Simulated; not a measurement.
Band offset of ZnTe/CdSe (001) on InP by the potential line-up, from a (001) superlattice of 6 double layers of ZnTe and 6 of CdSe (both in the zinc blende type), in-plane lattice that of InP; the last plane of CdSe is replaced by that of ZnTe, so both interfaces are alike; the cell holds Zn6Te7Cd6Se5 (CdSe held in this type, which need not be the stable form). Offsets are the edge of CdSe less that of ZnTe.

Computed with PBE (plane waves to 420 eV, PAW). Scalar-relativistic, without spin–orbit coupling; with elements this heavy it can move edges by tenths of an eV. The superlattice's k-point mesh is 6×6×1, Fermi–Dirac width 0.01 eV. The bulk edges are those of ZnTe and CdSe strained to the same in-plane lattice.

```
quantity (eV)                                       ZnTe   CdSe
-------------------------------------------------  -----  -----
valence edge over the bulk's mean potential (PBE)  0.983  0.644
conduction edge over the same (PBE)                2.094  1.070
```

In the superlattice the mean electrostatic potential energy in CdSe lies -0.257 eV against that in ZnTe (PBE).

Q: Work out the offsets and the type of alignment.

A: Valence: 0.644 − (0.983) + (-0.257) = -0.596 eV. Conduction: 1.070 − (2.094) + (-0.257) = -1.281 eV. With PBE's edges the junction comes out as type III (broken gap): the conduction edge of CdSe falls below the valence edge of ZnTe. This is owed to PBE's far too small gaps; the real junction is type II (staggered).
